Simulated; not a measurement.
## The (001) surface of monoclinic HfO2 in its 1x1 cell (cut with top plane Hf, bottom plane Hf), outermost plane spacing 0.30 Å in the ideal cut (in the relaxation O ended outermost)

Computed with r2SCAN, at the PBE geometry (plane waves to 500 eV, PAW).

Model: 30-atom slab, Hf10O20, 12.8 Å thick at the start, 5x5x1 mesh, Fermi-Dirac 0.025 eV, dipole correction, single point; on the structure that PBE left under its start's symmetry; no spin, no spin-orbit, no U.

surface energy (mean of both faces): 2.45 J/m²
ionisation potential (bulk valence edge below the top vacuum level): 4.81 eV
electron affinity (the ionisation potential less the bulk band gap): 0.28 eV
cost: very roughly 18 core-minutes
